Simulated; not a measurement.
A periodic model of amorphous Si20O46 on hcp Ru (0001): Atoms 1 to 48 are the crystal's; the lateral cell is the crystal's, and c was relaxed. No test for moments was run.

```xyz
114
Lattice="8.1642 0.0000 0.0000 0.0000 9.4272 0.0000 0.0000 0.0000 21.2769" Properties=species:S:1:pos:R:3 pbc="T T T"
Ru     1.4072     0.5554     0.3241
Ru     8.1335     3.0405     0.3505
Ru     1.3311     5.2646     0.3648
Ru     8.0854     7.6150     0.3631
Ru     4.0517     0.5764     0.3595
Ru     2.7191     2.9074     0.3916
Ru     3.9816     5.3205     0.3811
Ru     2.6724     7.6278     0.3771
Ru     6.6720     0.5533     0.3390
Ru     5.4019     2.9930     0.3762
Ru     6.7386     5.2352     0.3552
Ru     5.4069     7.7015     0.3806
Ru     8.1318     1.3682     2.4689
Ru     1.3150     3.6987     2.4217
Ru     8.1141     6.0646     2.4163
Ru     1.3066     8.4366     2.3997
Ru     2.6709     1.3527     2.4737
Ru     4.0281     3.7252     2.4432
Ru     2.6823     6.0746     2.4651
Ru     4.0361     8.4213     2.4160
Ru     5.4072     1.3553     2.4287
Ru     6.7614     3.7161     2.4374
Ru     5.4056     6.0735     2.4317
Ru     6.7738     8.4357     2.4217
Ru     1.3232     0.5598     4.5931
Ru     8.1209     2.9384     4.6158
Ru     1.3160     5.2854     4.5624
Ru     8.1302     7.6533     4.6237
Ru     4.0452     0.5836     4.5929
Ru     2.6767     2.9308     4.6467
Ru     4.0434     5.2932     4.6085
Ru     2.6611     7.6524     4.6185
Ru     6.7695     0.5702     4.5964
Ru     5.3986     2.9434     4.6133
Ru     6.7633     5.3006     4.5867
Ru     5.4185     7.6615     4.5966
Ru     8.1277     1.3776     6.6548
Ru     1.2868     3.7812     6.6519
Ru     8.1628     6.0541     6.6380
Ru     1.3549     8.4761     6.6624
Ru     2.6828     1.3225     6.8412
Ru     4.0234     3.6454     6.7020
Ru     2.6698     6.0348     6.6772
Ru     4.0560     8.3512     6.6427
Ru     5.3634     1.3786     6.6856
Ru     6.7492     3.7252     6.6638
Ru     5.3850     6.0869     6.6400
Ru     6.7366     8.4173     6.6698
Si     5.2697     7.3929    12.5437
Si     2.7621     0.6552    18.4739
Si     2.6955     1.3815    12.2902
Si     2.7781     4.0464    13.9838
Si     5.6825     1.9808    12.0437
Si     6.3690     0.1493    14.4118
Si     1.2257     8.6265    13.9527
Si     6.9367     7.7537     9.9485
Si     1.1105     0.4222     9.6458
Si     1.1788     6.8675    16.3635
Si     2.1783     6.4573    12.2859
Si     5.7276     4.5924    13.4839
Si     0.6495     5.3008     9.8993
Si     8.1104     8.5401    18.4478
Si     5.6365     3.9297    18.3199
Si     5.6164     0.8056    17.4801
Si     1.6703     3.0394    16.8109
Si     7.4199     2.7501     9.6886
Si     2.7498     5.3082    18.4361
Si     7.5314     4.3482    16.0061
O      8.0967     1.3937    20.5368
O      6.6250     1.7805    10.7346
O      5.4147     2.3968    17.7930
O      2.4022     6.5003    17.3843
O      2.5895     5.8540    19.9889
O      1.8651     7.7879    15.2023
O      5.9259     8.0312    11.2018
O      0.2100     1.6194     8.8881
O      0.2883     3.7916    10.4294
O      0.4711     5.5233    15.7828
O      5.3982     8.4183    13.8034
O      5.7973     0.5546    15.8778
O      5.5999     3.5988    12.2037
O      4.0671     2.1463     8.0556
O      6.1196     6.0593    12.9314
O      2.5517     2.8911    12.8641
O      2.3250     1.6469    17.2672
O      1.7514     4.0594    18.0968
O      0.1020     8.6877    10.1171
O      6.3519     1.4293    13.4106
O      8.1238     7.6740    17.0706
O      4.2383     0.0615    18.0388
O      2.4364     3.5260    15.4728
O      4.2850     4.5979    14.2018
O      1.1694     5.2692     8.3176
O      0.0979     2.9251    16.3976
O      7.9285     9.1210    14.4404
O      2.2300     0.4107    13.5203
O      6.9495     0.2594    18.2460
O      4.2582     4.7817    18.2535
O      7.7302     7.5827    19.6898
O      1.8739     5.8973    10.7897
O      1.9284     5.3008    13.4029
O      4.2561     1.2168    11.8400
O      2.8956     1.3520    19.9821
O      6.8059     4.1076    14.5845
O      1.1158     7.6404    12.6538
O      6.1282     8.0311     8.5667
O      6.5824     4.7354    17.2612
O      6.2098     3.9184    19.8568
O      2.1429     9.3323     8.4851
O      3.7005     7.0380    12.2936
O      7.4725     6.2093    10.0204
O      6.5218     3.5638     8.6443
O      1.8049     1.0923    10.9547
O      1.5118     9.0499    18.6225
```

These are PBE, scalar-relativistic without spin-orbit coupling (plane waves to 420 eV, PAW) values and carry that method's errors.

The film was packed at random, melted and quenched on the CHGNet potential while the crystal's atoms were held, annealed with the faces free, and all was then relaxed with DFT. O atoms were pushed apart under 1.9 Å during the dynamics, to hinder bonds among them. The hot cell started wider than the set density and was brought back towards it in steps. It is the lowest in DFT energy of 8 quenches. It is a model cell: composition and starting density were chosen by hand. No dispersion term was used.

Cut-offs for bonds: Ru-Ru 3.21 Å, Ru-Si 2.83 Å, Ru-O 2.33 Å, Si-Si 2.60 Å, Si-O 1.90 Å, O-O 1.58 Å. Two cations that share two anions don't count as bonded, nor two that share one unless they lie closer than Ru-Ru 3.12 Å, Ru-Si 2.75 Å, Si-Si 2.38 Å.

**Question.** Which bonds join crystal and film, and how many per nm² of interface (two interfaces a cell)?

**Answer.** Ru-O: 20 (13.0 per nm²).

**Question.** Give the coordination and bond lengths of the film's atoms.

**Answer.** 
```json
{
  "Mean coordination of Si by anions": "4.00 (20 with 4)",
  "Mean coordination of O": "2.17 (38 with 2, 8 with 3)",
  "Mean Si-O bond": "1.631 Å (spread 0.015 Å, 80 counted)",
  "Bond angle at Si": "mean 109.5°, spread 3.7°",
  "Bond angle at O": "mean 129.2°, spread 26.0°"
}
```

**Question.** How many Si atoms have 0, 1, 2, 3 and 4 or more oxygen neighbours?

**Answer.** 4: 20.
